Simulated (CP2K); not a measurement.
Worked example: self-consistent single point of a sheet of TiS2 (3 atoms in the cell) in CP2K.

Method of the run: PBEsol, GPW, DZVP-MOLOPT-SR-GTH basis, GTH-PBE potentials (GTH_POTENTIALS) (CP2K).

```
CELL_PARAMETERS angstrom
      3.42375     0.00000     0.00000
     -1.71187     2.96505     0.00000
      0.00000     0.00000    16.78371
ATOMIC_POSITIONS crystal
  Ti 0.99754 0.99573 0.50225
  S  0.33380 0.66061 0.58227
  S  0.66866 0.34366 0.41548
```

Reference input (self-consistent single point, DFT PBE, GPW, DZVP-MOLOPT-SR-GTH basis, GTH-PBE potentials (GTH_POTENTIALS)): CUTOFF = 600 Ry; REL_CUTOFF = 60 Ry; SMEAR/METHOD = GAUSSIAN; SIGMA = 0.136 eV; KPOINTS/SCHEME = MONKHORST-PACK 8 8 1; GAMMA_CENTERED = T; XC_FUNCTIONAL = PBE; Ti/BASIS_SET = DZVP-MOLOPT-SR-GTH; Ti/POTENTIAL = GTH-PBE-q12; S/BASIS_SET = DZVP-MOLOPT-SR-GTH; S/POTENTIAL = GTH-PBE-q6; METHOD = GPW. This run's input differs from it in these lines:

```diff
@@ -43,3 +43,6 @@
     &XC
-      &XC_FUNCTIONAL PBE
+      &XC_FUNCTIONAL
+        &PBE
+          PARAMETRIZATION PBESOL
+        &END PBE
       &END XC_FUNCTIONAL
```

Log, with long lists cut:

```
 SCF WAVEFUNCTION OPTIMIZATION

  Step     Update method      Time    Convergence         Total energy    Change
     1 NoMix/Diag. 0.30E+00      -     1.75503221       -78.8323986378 -7.88E+01
     2 Broy./Diag. 0.30E+00      -     0.18214504       -79.6328905294 -8.00E-01
     3 Broy./Diag. 0.30E+00      -     0.08025411       -78.2202806522  1.41E+00
     4 Broy./Diag. 0.30E+00      -     0.04035141       -78.7339246996 -5.14E-01
     5 Broy./Diag. 0.30E+00      -     0.03381569       -78.4237696148  3.10E-01
     6 Broy./Diag. 0.30E+00      -     0.01037881       -78.6844842110 -2.61E-01
   [... 11 lines left out ...]
    18 Broy./Diag. 0.30E+00      -     0.00000820       -78.6079841916 -3.32E-05
    19 Broy./Diag. 0.30E+00      -     0.00000771       -78.6080468332 -6.26E-05
    20 Broy./Diag. 0.30E+00      -     0.00000399       -78.6080523330 -5.50E-06
    21 Broy./Diag. 0.30E+00      -     0.00000083       -78.6080594652 -7.13E-06
  *** SCF run converged in    21 steps ***

  Overlap energy of the core charge distribution:               0.00000000000009
  Self energy of the core charge distribution:               -155.25818614923222
  Core Hamiltonian energy:                                     37.68408431289038
  Hartree energy:                                              50.62264492600612
  Exchange-correlation energy:                                -11.65635760479394
  Smearing free energy correction:                             -0.00024495095112
  Fermi energy:                                                -0.06503165023560

  Total energy:                                               -78.60805946522915
  Total energy (extrapolated to sigma->0):                    -78.60793698975358

                     Mulliken Population Analysis

   [... lines left out ...]

 STRESS| Analytical stress tensor [bar]
 STRESS|                        x                   y                   z
 STRESS|      x       -1.28563265797E+04   5.71702211573E+02  -2.00166223754E+03
 STRESS|      y        5.71702211573E+02  -1.10820797749E+04   3.91978336492E+03
 STRESS|      z       -2.00166223754E+03   3.91978336492E+03  -2.33771579601E+02
 STRESS| 1/3 Trace                                            -8.05739264473E+03
```

The run converged in 21 iterations. Against the reference run the largest force goes from 0.789 to 0.770 eV/Å.

The starting cell was generated: these elements placed on a structure prototype, without a prior relaxation; it need not be a known phase or ordering of this composition. Its atoms were displaced at random. Spin polarisation is off, so a magnetic state, if there is one, cannot be reached. Values carry the incompleteness of an atom-centred basis. The potentials were made for another functional than the one used.

Cost on one core of a shared machine: roughly 20 s.
